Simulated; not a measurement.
A 30-atom cell of Pd vacancy + Pd vacancy in fcc Pd, charge 0, off equilibrium (a step of a relaxation). All values below come from PBE, PAW (plane waves to 420 eV). 6×6×6 shifted k-points, no spin polarisation. The relaxation began from host sites. No random moves were made, so the site's symmetry is held.

```
30
Lattice="7.887 0.000 0.000 0.000 7.887 0.000 0.000 0.000 7.887" Properties=species:S:1:pos:R:3 pbc="T T T"
Pd     1.972     0.000     1.972
Pd     1.972     1.972     0.000
Pd     0.000     0.000     3.944
Pd     0.000     1.972     5.915
Pd     1.972     0.000     5.915
Pd     1.972     1.972     3.944
Pd     0.000     3.944     0.000
Pd     0.000     5.915     1.972
Pd     1.972     3.944     1.972
Pd     1.972     5.915     0.000
Pd     0.000     3.944     3.944
Pd     0.000     5.915     5.915
Pd     1.972     3.944     5.915
Pd     1.972     5.915     3.944
Pd     3.944     0.000     0.000
Pd     3.944     1.972     1.972
Pd     5.915     0.000     1.972
Pd     5.915     1.972     0.000
Pd     3.944     0.000     3.944
Pd     3.944     1.972     5.915
Pd     5.915     0.000     5.915
Pd     5.915     1.972     3.944
Pd     3.944     3.944     0.000
Pd     3.944     5.915     1.972
Pd     5.915     3.944     1.972
Pd     5.915     5.915     0.000
Pd     3.944     3.944     3.944
Pd     3.944     5.915     5.915
Pd     5.915     3.944     5.915
Pd     5.915     5.915     3.944
```

Problem. Which atoms (counted from 1) feel the largest forces, and how much energy is released by the end of this relaxation?

Solution. 
```
atom     Fx     Fy     Fz  size (eV/Å)
----  -----  -----  -----  -----------
Pd11   0.00  -0.29  -0.29         0.41
Pd12   0.00   0.29   0.29         0.41
Pd1   -0.28   0.17  -0.17         0.37
Pd2   -0.28  -0.17   0.17         0.37
Pd18   0.28  -0.17   0.17         0.37
Pd17   0.28   0.17  -0.17         0.37
```
Relaxation lowers the energy by 0.19 eV.
